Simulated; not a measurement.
## SrHfO3 (I4/mcm, No. 140, 10 atoms in the cell; start mp-3721; a measured phase of this formula has another space group)

These are PBEsol (plane waves, PAW) values and carry that method's errors.

Settings: plane-wave cutoff 520 eV, 8×8×8 k mesh, Fermi–Dirac smearing 0.01 eV, scalar-relativistic PAW data made under PBE.

Cell (relaxed at this level):

Space group I4/mcm (No. 140); a = b = 5.714 Å, c = 8.272 Å, α = β = γ = 90.00°

```
atom  site  symmetry       x       y       z
----  ----  --------  ------  ------  ------
Sr      4b      -42m  0.0000  0.5000  0.2500
Hf      4c     4/m..  0.0000  0.0000  0.0000
O       8h      m.2m  0.3075  0.1925  0.0000
O       4a       422  0.0000  0.0000  0.2500
```
(The calculation used a cell of 10 atoms; values per cell refer to that cell.)

```json
{
 "band_gap": "4.09 eV"
}
```

Spin–orbit coupling is not included.

Static lattice: no zero-point or thermal effects.

A start named mp-… is a Materials Project structure, which need not be a measured phase.
